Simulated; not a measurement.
**A computed series for GaP: response to strain**

Take GaP in the zinc blende structure (space group F-43m, No. 216; a = 5.506 Å) as the base. Axes: x, y, z lie along the cube axes.

Strains are applied to the cell and any free atomic positions relax; under biaxial strain the out-of-plane vector relaxes too; under stress the whole cell relaxes.

All numbers come from PBE (PAW, no SOC), earlier PAW set.

Candidates:
(a) isotropic strain −4.47 %
(b) uniaxial stress, 3 GPa tension along z
(c) isotropic strain +1.55 %
(d) biaxial strain −3.68 %, plane normal [111], relaxed out of plane
(e) biaxial strain −1.36 %, plane normal [001], relaxed out of plane

Notes on the quantities. energy relative to the base: free energy F.

Q: Order them by energy relative to the base, highest first.

A: (a) isotropic strain −4.47 % (+106 meV/atom), (d) biaxial strain −3.68 %, plane normal [111], relaxed out of plane (+35 meV/atom), (c) isotropic strain +1.55 % (+10 meV/atom), (b) uniaxial stress, 3 GPa tension along z (+5.9 meV/atom), (e) biaxial strain −1.36 %, plane normal [001], relaxed out of plane (+3.3 meV/atom)

Stability under load was not tested beyond the relaxation.
